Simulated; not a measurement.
**Carrier doping in AlN**

Consider AlN in the wurtzite structure (space group P6_3mc, No. 186; a = 3.114 Å, c = 4.983 Å).

Carriers are added at fixed cell with a uniform background; the Fermi–Dirac width is that of 300 K.

All numbers come from PBEsol (PAW; 420 eV plane waves; spin-orbit coupling left out; not spin-polarised, though holes this dense in N 2p bands may polarise and shift the Fermi level), earlier PAW set.

Notes on the quantities. Fermi level from band edge: Fermi level relative to the doped band's edge (positive inside the band; to 0.05 eV).

```tsv
hole density (10^21 cm⁻³)	Fermi level from band edge (eV)
1.5	0.20
7	?
10	0.45
20	0.60
```

Task: Fit E_F = C n^s, fitted as a line in log–log form (a parabolic band gives s = 2/3) to the rows shown and predict the withheld row.

Result: Least squares on the printed values gives C = 0.17 eV, s = 0.42 (largest residual 0.00 eV); this predicts 0.39 eV, and the run gives 0.40 eV, in agreement.

Carriers are added with a uniform compensating background; total energy and stress of such cells depend on the potential's zero and are not compared; many-body gap narrowing is missing at this level. Whether these cells are dynamically stable was not tested.
